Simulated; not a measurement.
**Response to strain in BaZrO3**

The parent structure is BaZrO3 in the cubic perovskite structure (space group Pm-3m, No. 221; a = 4.2272 Å). Axes: x, y, z lie along the cube axes.

Strains are applied to the cell and any free atomic positions relax; under biaxial strain the out-of-plane vector relaxes too.

All numbers come from an electronic-structure code, PBE, PAW, cutoff 420 eV, no SOC.

Notes on the quantities. energy relative to the base: free energy F.

| case | smallest direct gap | energy relative to the base | volume per atom | band gap |
|---|---|---|---|---|
| base | 3.40 eV | 0 meV/atom | 15.11 Å³ | 3.18 eV |
| biaxial strain +0.50 %, plane normal [111], relaxed out of plane | 3.34 eV | +0.6 meV/atom | 15.20 Å³ | 3.12 eV |
| biaxial strain +1.00 %, plane normal [111], relaxed out of plane | 3.27 eV | +2.6 meV/atom | 15.30 Å³ | 3.05 eV |
| biaxial strain +1.50 %, plane normal [111], relaxed out of plane | ? | ? | ? | ? |
| biaxial strain +2.00 %, plane normal [111], relaxed out of plane | 3.13 eV | +10 meV/atom | 15.50 Å³ | 2.92 eV |
| biaxial strain +2.50 %, plane normal [111], relaxed out of plane | 3.06 eV | +16 meV/atom | 15.61 Å³ | 2.86 eV |

Q: Complete the table.

A: 
- biaxial strain +1.50 %, plane normal [111], relaxed out of plane, smallest direct gap: 3.20 eV
- biaxial strain +1.50 %, plane normal [111], relaxed out of plane, energy relative to the base: +5.9 meV/atom
- biaxial strain +1.50 %, plane normal [111], relaxed out of plane, volume per atom: 15.40 Å³
- biaxial strain +1.50 %, plane normal [111], relaxed out of plane, band gap: 2.99 eV

Whether these cells are dynamically stable was not tested.
